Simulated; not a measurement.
The parent structure is CaSe in the rock salt structure (space group Fm-3m, No. 225; a = 5.8685 Å). Axes: x, y, z lie along the cube axes.

Level of theory: PBEsol, without spin-orbit coupling.

One thing is altered: the cell is stretched by 1.00 % along z with no lateral relaxation; the atoms relax in the strained cell.

**Question.** Predict the stress tensor and what it implies for the stiffness.

**Answer.** Stress of the strained cell less that of the base (GPa, compression positive):
```
  -0.19    0.00    0.00
   0.00   -0.19    0.00
   0.00    0.00   -1.11
```

Then −Δσ_ii/ε with ε = 0.0100 gives relaxed-ion elastic constants: C33 ≈ 111 GPa.

Whether these cells are dynamically stable was not tested.
